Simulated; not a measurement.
**Unnamed-code run on GaCuSe2 (I-42d, 8 atoms in the cell): self-consistent single point**

Method: PBE, PAW files (plane waves; the unnamed code).

The input file:

Unnamed-code input:
```yaml
# GaCuSe2
crystal:
  lattice:
    - [-2.774477, 2.774477, 5.501840]
    - [2.774477, -2.774477, 5.501840]
    - [2.774477, 2.774477, -5.501840]
  atoms:
    - { symbol: Ga, position: [0.250000, 0.750000, 0.500000] }
    - { symbol: Ga, position: [0.500000, 0.500000, 0.000000] }
    - { symbol: Cu, position: [0.750000, 0.250000, 0.500000] }
    - { symbol: Cu, position: [0.000000, 0.000000, 0.000000] }
    - { symbol: Se, position: [0.121220, 0.125000, 0.496220] }
    - { symbol: Se, position: [0.875000, 0.371220, 0.996220] }
    - { symbol: Se, position: [0.628780, 0.625000, 0.503780] }
    - { symbol: Se, position: [0.375000, 0.878780, 0.003780] }
kpoints:
  mp_grid: { grid: [4, 4, 4] }
hamiltonian:
  xc: pbe
  pseudopotentials: { paw: { folder: ./paw }, kind: paw }
scf:
  occupations: { method: gaussian, width: 0.0037 Ry }
output:
  forces: true
  eigenvalues: true
  stress: true
```

The program printed (abridged):

```
WARN basis.ecutwfc = 420 eV, the default
Pseudopotentials: kind: paw
Pseudopotential: Ga, paw, valence charge 13
Pseudopotential: Cu, paw, valence charge 19
Pseudopotential: Se, paw, valence charge 16
Crystal: 8 atoms, lattice volume = 169.407 Å³
Basis set: ecut = 420 eV, 3331 PW (Γ), exchange–correlation on 96×96×96 points (8 copies of the dense FFT grid, shifted against one another)
Bands: 77, of which v1, the nominal top of the filled ones, is band 64 counted from 1 (63 counted from 0)
Symmetry: 8 space group operations
Space group: I-42d (ITA 122), of the structure as read, at distance tolerance 5.5e-5 Å
k-points: 13 of 64 (time reversal used)
Initial density: superposition of atomic densities (chi_scale 0.1, normalization cell, long waves kept (reshape's long-wave potential 0.00 eV rms))
Initial wavefunctions: pseudopotential atomic-orbital guess
Eigensolver: davidson
Functional: x = pbe(κ = 0.804, μ = 0.2195149727645171), c = pbe(β = 0.06672455060314922)
SCF iter   1: F=—  HF=-42697.475156 eV  |F-HF|=—  |Δ(HF+E_count)|=         —  Δρ=5.63e-2  dr2=3.86e0  ethr=3.10e-3  ⟨swp⟩=5.6  Hψ=3334  notcnv=0  defer=1
all-band conjugate gradients solve this SCF's bands
preconditioner: auto → Resta (q_TF=auto, 2.604 Å⁻¹)
SCF iter   2: F=—  HF=-42696.777297 eV  |F-HF|=—  |Δ(HF+E_count)|=   6.98e-1  Δρ=4.37e-2  dr2=1.72e0  ethr=3.01e-3  ⟨swp⟩=2.5  Hψ=1715  notcnv=0  defer=89
SCF iter   3: F=—  HF=-42696.630788 eV  |F-HF|=—  |Δ(HF+E_count)|=   1.47e-1  Δρ=2.61e-2  dr2=8.74e-1  ethr=1.35e-3  ⟨swp⟩=2.2  Hψ=2079  notcnv=0  defer=83
SCF iter   4: F=—  HF=-42696.413438 eV  |F-HF|=—  |Δ(HF+E_count)|=   2.17e-1  Δρ=1.00e-2  dr2=1.07e-1  ethr=6.82e-4  ⟨swp⟩=2.2  Hψ=1415  notcnv=0  defer=89
SCF iter   5: F=—  HF=-42696.416524 eV  |F-HF|=—  |Δ(HF+E_count)|=   3.09e-3  Δρ=3.43e-3  dr2=1.34e-2  ethr=8.37e-5  ⟨swp⟩=2.0  Hψ=1460  notcnv=0  defer=89
SCF iter   6: F=—  HF=-42696.414253 eV  |F-HF|=—  |Δ(HF+E_count)|=   2.27e-3  Δρ=1.13e-3  dr2=2.46e-3  ethr=1.05e-5  ⟨swp⟩=2.0  Hψ=1393  notcnv=0  defer=89
SCF iter   7: F=—  HF=-42696.415598 eV  |F-HF|=—  |Δ(HF+E_count)|=   1.35e-3  Δρ=5.32e-4  dr2=4.80e-4  ethr=1.92e-6  ⟨swp⟩=2.9  Hψ=1643  notcnv=0  defer=89
SCF iter   8: F=—  HF=-42696.415808 eV  |F-HF|=—  |Δ(HF+E_count)|=   2.09e-4  Δρ=3.14e-4  dr2=9.84e-5  ethr=3.75e-7  ⟨swp⟩=2.0  Hψ=1647  notcnv=0  defer=89
SCF iter   9: F=—  HF=-42696.415811 eV  |F-HF|=—  |Δ(HF+E_count)|=   2.89e-6  Δρ=4.57e-5  dr2=2.79e-6  ethr=7.69e-8  ⟨swp⟩=2.0  Hψ=1272  notcnv=0  defer=89
SCF iter  10: F=—  HF=-42696.415817 eV  |F-HF|=—  |Δ(HF+E_count)|=   6.43e-6  Δρ=1.62e-5  dr2=3.05e-7  ethr=2.18e-9  ⟨swp⟩=2.0  Hψ=1255  notcnv=0  defer=89
SCF iter  11: F=-42696.415817 eV  HF=-42696.415817 eV  |F-HF|=5.09e-10  |Δ(HF+E_count)|=   2.24e-7  Δρ=2.13e-6  dr2=6.20e-9  ethr=7.81e-11  ⟨swp⟩=10.1  Hψ=4994  notcnv=0
SCF 1 converged in 11 iterations: F = -42696.415817 eV  dr2 = 6.20e-9
SCF converged after 11 iterations
Free energy (F): -42696.415817 eV
Harris-Foulkes:  -42696.415817 eV  (|F-HF|=5.09e-10)
Internal energy: -42696.415817 eV  (E = F + TS)
E sigma→0 (E₀):  -42696.415817 eV
Entropy (-TS):   -0.000000 eV (-0.000 meV/atom)
Fermi energy:    9.100055 eV
--- Per-component energies (eV) ---
  E_band       = -2614.651767
  E_kinetic    = 1192.959063
  E_local      = -25491.268670  (includes V_loc(G=0)·N_el)
  E_nonlocal   = 191.827267
  E_hartree    = 12605.595856
  E_xc         = -605.142252
  E_vxc        = -651.891302  (∫ρ·V_xc dr)
  E_paw        = -16143.800685  (= ΣΔE_a)
  E_vpaw       = -3067.462776  (= ΣTr[D̂ρ^β])
  E_aug_tail   = 0.000029  (compensation charges beyond the density's cutoff)
  E_ewald      = -14446.586425
  E_smearing   = -0.000000  (= −TS)
  E_closure    = 0.000000  (closes the sum)
  Σ components = -42696.415817   (vs F -42696.415817, Δ=0.00e0)
--- Forces (eV/Å), atoms counted from 1 ---
  atom   1  Ga    -0.00000000     0.00000000     0.00000000
  atom   2  Ga    -0.00000000     0.00000000     0.00000000
  atom   3  Cu    -0.00000000     0.00000000     0.00000000
  atom   4  Cu    -0.00000000     0.00000000     0.00000000
  atom   5  Se     0.00000000    -0.19653882    -0.00000000
  atom   6  Se    -0.19653882    -0.00000000     0.00000000
  atom   7  Se     0.00000000     0.19653882     0.00000000
  atom   8  Se     0.19653882     0.00000000    -0.00000000
  max |Σ_I F_I| component: 2.78e-17 eV/Å
--- Stress (GPa, compression-positive) ---
        4.844802      -0.000000      -0.000000
       -0.000000       4.844802       0.000000
        0.000000      -0.000000       4.750256
  P = ⅓ Tr σ = 4.8133 GPa (48.133 kbar)
  The stress holds the Pulay correction. Without it, at fixed plane waves, as pw.x and ABINIT print it: P = 4.7615 GPa
--- Band table (eV; the first three rows and the last of 13) ---
  k-point 0: bands = ["-102.8934", "-102.8933", "-60.3073", "-60.3072", "-60.2851", "-60.2851", "-60.2850", "-60.2850", "-39.1744", "-39.1744", "-39.1744", "-39.1744", "-39.1727", "-39.1725", "-39.1722", "-39.1722", "-39.1169", "-39.1167", [...]
  k-point 1: bands = ["-102.8934", "-102.8933", "-60.3073", "-60.3072", "-60.2851", "-60.2851", "-60.2850", "-60.2850", "-39.1745", "-39.1744", "-39.1744", "-39.1743", "-39.1726", "-39.1724", "-39.1723", "-39.1723", "-39.1168", "-39.1167", [...]
  k-point 2: bands = ["-102.8933", "-102.8933", "-60.3072", "-60.3072", "-60.2851", "-60.2851", "-60.2851", "-60.2851", "-39.1744", "-39.1744", "-39.1743", "-39.1743", "-39.1725", "-39.1725", "-39.1724", "-39.1724", "-39.1167", "-39.1167", [...]
  k-point 12: bands = ["-102.8933", "-102.8933", "-60.3072", "-60.3072", "-60.2851", "-60.2851", "-60.2850", "-60.2850", "-39.1744", "-39.1744", "-39.1744", "-39.1744", "-39.1726", "-39.1726", "-39.1722", "-39.1722", "-39.1168", "-39.1168", [...]
```

The run converged in 11 iterations.

The starting cell comes from a database of computed structures (which also holds hypothetical and non-ambient phases and stackings), without a prior relaxation at this level. Its lattice was rescaled by a random factor within 2.5 % of one. With a pressure of about 5 GPa the cell is away from its equilibrium volume at this level. The unnamed code's pressure includes its estimate of the finite-basis (Pulay) stress.
